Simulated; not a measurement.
Li₂Se (Fm-3m), PBEsol, rigid bands: N_c = 1.82e19 cm⁻³ at 300 K and an electron conductivity mass of 0.375 mₑ.

Question: For 1e16 electrons per cm³ at 300 K, place the Fermi level, estimate the Seebeck coefficient of a parabolic band with constant τ, and give mobility and conductivity for τ = 5 fs.

Answer: The level lies k_BT ln(N_c/n) = 0.194 eV below the conduction-band minimum. S ≈ −(k_B/e)[ln(N_c/n) + 5/2] = -862 μV/K, against -862 μV/K from the full bands (mean over directions). μ = eτ/m = 23.5 cm²/(V·s) and σ = neμ = 0.0376 S/cm. τ is assumed, not computed.

Band transport and this doping are assumed; polarons and phonon drag are left out. Spin-orbit coupling is left out.

Formula and space group known from diffraction (Crystallography Open Database), not checked to be the room-temperature form: Li2Se (Fm-3m).
